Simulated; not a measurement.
Starting structure for H on the (100) surface of silicon (p(2x2) alternately buckled dimers; a constructed slab, bottom: dihydride, held), one in a cell of 60 Å², started at the site 'top Si #2'.

```yaml
crystal:
  lattice:
    - [7.73575, 0.00000, 0.00000]
    - [0.00000, 7.73575, 0.00000]
    - [0.00000, 0.00000, 30.00000]
  atoms:
    - { symbol: Si, position: [0.25000, 0.00000, 0.35325] }
    - { symbol: Si, position: [0.75000, 0.00000, 0.35325] }
    - { symbol: Si, position: [0.25000, 0.50000, 0.35325] }
    - { symbol: Si, position: [0.75000, 0.50000, 0.35325] }
    - { symbol: Si, position: [0.25000, 0.25000, 0.39883] }
    - { symbol: Si, position: [0.75000, 0.25000, 0.39883] }
    - { symbol: Si, position: [0.25000, 0.75000, 0.39883] }
    - { symbol: Si, position: [0.75000, 0.75000, 0.39883] }
    - { symbol: Si, position: [0.99745, 0.25008, 0.44428] }
    - { symbol: Si, position: [0.50255, 0.24992, 0.44428] }
    - { symbol: Si, position: [0.99745, 0.74992, 0.44428] }
    - { symbol: Si, position: [0.50255, 0.75008, 0.44428] }
    - { symbol: Si, position: [0.99072, 0.00000, 0.48972] }
    - { symbol: Si, position: [0.50249, 0.00000, 0.48983] }
    - { symbol: Si, position: [0.99751, 0.50000, 0.48983] }
    - { symbol: Si, position: [0.50928, 0.50000, 0.48972] }
    - { symbol: Si, position: [0.24575, 0.00000, 0.53172] }
    - { symbol: Si, position: [0.74572, 0.00000, 0.53876] }
    - { symbol: Si, position: [0.25425, 0.50000, 0.53172] }
    - { symbol: Si, position: [0.75428, 0.50000, 0.53876] }
    - { symbol: Si, position: [0.25000, 0.25000, 0.57617] }
    - { symbol: Si, position: [0.75000, 0.25000, 0.58573] }
    - { symbol: Si, position: [0.25000, 0.75000, 0.57617] }
    - { symbol: Si, position: [0.75000, 0.75000, 0.58573] }
    - { symbol: Si, position: [0.01388, 0.23498, 0.62742] }
    - { symbol: Si, position: [0.48612, 0.26502, 0.62742] }
    - { symbol: Si, position: [0.01388, 0.76502, 0.62742] }
    - { symbol: Si, position: [0.48612, 0.73498, 0.62742] }
    - { symbol: Si, position: [0.08215, 0.00000, 0.67655] }
    - { symbol: Si, position: [0.36983, 0.00000, 0.65093] }
    - { symbol: Si, position: [0.13017, 0.50000, 0.65093] }
    - { symbol: Si, position: [0.41785, 0.50000, 0.67655] }
    - { symbol: H, position: [0.39698, 0.00000, 0.32167] }
    - { symbol: H, position: [0.10302, 0.00000, 0.32167] }
    - { symbol: H, position: [0.89698, 0.00000, 0.32167] }
    - { symbol: H, position: [0.60302, 0.00000, 0.32167] }
    - { symbol: H, position: [0.39698, 0.50000, 0.32167] }
    - { symbol: H, position: [0.10302, 0.50000, 0.32167] }
    - { symbol: H, position: [0.89698, 0.50000, 0.32167] }
    - { symbol: H, position: [0.60302, 0.50000, 0.32167] }
    - { symbol: H, position: [0.36983, 0.00000, 0.70255] }
```

All values below come from PBE (plane waves to 420 eV, PAW).

Model: 41-atom slab, 10.6 Å thick at the start with caps and adatoms under the adsorbate (thin: gaps and levels are the slab's own), 3x3x1 mesh, Fermi-Dirac 0.01 eV, dipole correction, 20 atoms held, the rest relaxed; start symmetry kept, larger cells not searched; spin-polarised, no spin-orbit, no U, no dispersion correction. Held atoms (counted from 1): 1, 2, 3, 4, 5, 6, 7, 8, 9, 10, 11, 12, 33, 34, 35, 36, 37, 38, 39, 40.

Which atoms move most when this structure relaxes, how far, and what energy is gained?

the energy falls by 1.25 eV. The run ends with a moment of 1.0 μB a cell. At the end it is bonded to Si. In PBE it is, or lies within 0.03 eV of, the lowest of the starts that converged. Moves over a fifth of the largest (Å, atoms counted from 1):

| atom | Δx | Δy | Δz |
|---|---|---|---|
| H41 | 0.85 | 0.00 | 0.35 |
| Si30 | 0.37 | 0.00 | 0.47 |
| Si29 | 0.19 | 0.00 | -0.32 |

Path of the relaxation:

```csv
step,E − E_final (eV),largest force component (eV/Å)
1,1.247,1.377
2,0.740,1.432
3,0.320,0.701
4,0.085,0.401
5,0.016,0.181
6,0.003,0.084
8,0.000,0.011
```
